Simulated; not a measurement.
## What pressure 75 GPa does to KNbO3

The parent structure is KNbO$_{3}$ in the cubic perovskite structure (space group Pm-3m, No. 221; a = 3.9962 Å).

One thing is altered: cell and atoms relaxed at a pressure of 75 GPa.

Computed with Kohn–Sham DFT with the r2SCAN functional, run with PAW and 500 eV plane waves, spin-orbit coupling left out. Settings: 8×8×8 k-points, 0.05 eV Fermi–Dirac smearing.

| quantity | base | changed | shift |
|---|---|---|---|
| density | 4.68 g/cm³ | 5.90 g/cm³ | +1.22 g/cm³ |
| lattice parameter a | 3.996 Å | 3.700 Å | -0.2966 Å |
| shortest interatomic distance | 1.998 Å | 1.850 Å | -0.148 Å |
| enthalpy H = E + PV relative to the base's energy | – | +5.24 eV/atom | – |
| band gap | 1.95 eV | 2.45 eV | +0.50 eV |
| gap character | indirect, R → Γ | indirect, R → Γ | – |
| width of the top valence band | 1.10 eV | 1.30 eV | +0.20 eV |

Final structure:

```xyz
5
Lattice="3.6996 0.0000 0.0000 0.0000 3.6996 0.0000 0.0000 0.0000 3.6996" Properties=species:S:1:pos:R:3 pbc="T T T"
K      0.0000     0.0000     0.0000
Nb     1.8498     1.8498     1.8498
O      0.0000     1.8498     1.8498
O      1.8498     1.8498     0.0000
O      1.8498     0.0000     1.8498
```

Cost of the whole job for the changed cell (relaxation, final SCF and bands): around 27 core-seconds (rough).

Load acts through the strain it causes; cell and atoms are relaxed under it. Whether these cells are dynamically stable was not tested. No other phases were tried under pressure. Many cubic perovskites are stable only at high temperature; tilts and polar distortions were not tested. This is not the structure that KNbO3 has at room temperature and ambient pressure.
